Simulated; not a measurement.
## Point defect Se_P in zinc-blende InP

Method: PBE, PAW (plane waves to 420 eV). Cell: 64 sites, 2×2×2 repeats of a cell of 8 atoms; final energies on a 2×2×2 shifted mesh. Site at the start: the P site. Finite-size correction: monopole term and site-potential alignment. Dielectric constants: PBE linear response of the host. Host gap at this level: 0.44 eV. A cell of this size leaves errors of a few tenths of an eV. Levels are measured in PBE's own, too narrow, gap. Spin–orbit coupling is left out, which matters for these heavy elements. Each state is the lowest found from its start.

Formation energies E_f are given with the Fermi level at the valence-band maximum. Chemical conditions: In-rich (Δμ(P) = -0.49 eV, Δμ(Se) = -1.05 eV, bounded by InSe (P6_3/mmc); only phases computed here count, gases as isolated molecules at 0 K); P-rich (Δμ(P) = 0.00 eV, Δμ(Se) = -0.56 eV, bounded by InSe (P6_3/mmc); only phases computed here count, gases as isolated molecules at 0 K). Reference phases: P: black phosphorus, Se: trigonal Se.

Charges with a result: +1, 0, −1. Others weren't obtained, and one of them could lie lower, also by skipping a charge.

```
charge         moment (μB)  largest move off a lattice site (Å)  image correction with alignment (eV)  E_f, In-rich (eV)  E_f, P-rich (eV)
------  ------------------  -----------------------------------  ------------------------------------  -----------------  ----------------
+1      not spin-polarised                                 0.17                                  0.16              -0.47             -0.47
0*                quenched                                 0.16                                     –                  –                 –
−1*     not spin-polarised                                 0.15                                     –                  –                 –
```

* At this level the carrier isn't localised at the defect: at charge 0 electrons occupy the conduction band; at charge −1 electrons occupy the conduction band. Such a state is shallow or no state of the defect, and this cell gives it no level.

Starting moments that weren't kept: charge 0 began with 1 μB and ended with 0.0.

No other site or start that was run ended lower by more than 0.1 eV.
